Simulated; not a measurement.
Amorphous silicon nitride (Si36N48), 84 atoms at 2.97 g/cm³, one PBE-relaxed geometry, zone centre. Methods: PBE, scalar-relativistic without spin-orbit coupling; r2SCAN, scalar-relativistic without spin-orbit coupling; HSE06, scalar-relativistic without spin-orbit coupling. Plane waves to 420 eV (r2SCAN 500 eV); exact exchange is cut at the cell's faces. At PBE the levels at the filled edge of the gap are localised (band-tail or defect states). All rungs ran without spin polarisation.

Preparation: random packing, a CHGNet melt and quench, and a DFT relaxation. N atoms were pushed apart under 1.9 Å during the dynamics, to hinder bonds among them. The hot cell started wider than the set density and was brought back towards it in steps. It is the lowest in DFT energy of 2 quenches. It is a model cell: composition and starting density were chosen by hand, and all elements were melted together. No dispersion term was used. A short ab initio anneal came between quench and relaxation. Its density started from a set value of 2.98 and ended at 2.97 g/cm³. The simulated quench (nominally 150 K/ps over its main leg) is rapid and tends to freeze in more defects than a deposited or slowly cooled glass has. Values belong to this one cell and scatter from quench to quench. The volume was free in the relaxation, at fixed shape. Stress components on the final sampling reach 2.2 GPa.

The relaxation ran on the zone centre alone. At PBE the level gap is 3.28 eV on a 2×2×2 Γ-centred mesh, and the spacing at the zone centre alone 3.37 eV.

Q: What zone-centre spacing does r2SCAN give, roughly?

A: 3.85 eV (+0.47 eV against PBE).

Q: What zone-centre spacing does HSE06 give, roughly?

A: 4.81 eV (+1.43 eV against PBE).

The highest filled and the lowest empty state spread over these numbers of atoms (participation numbers): PBE: 9.7 and 34.3; r2SCAN: 8.2 and 35.6; HSE06: 8.7 and 35.2.
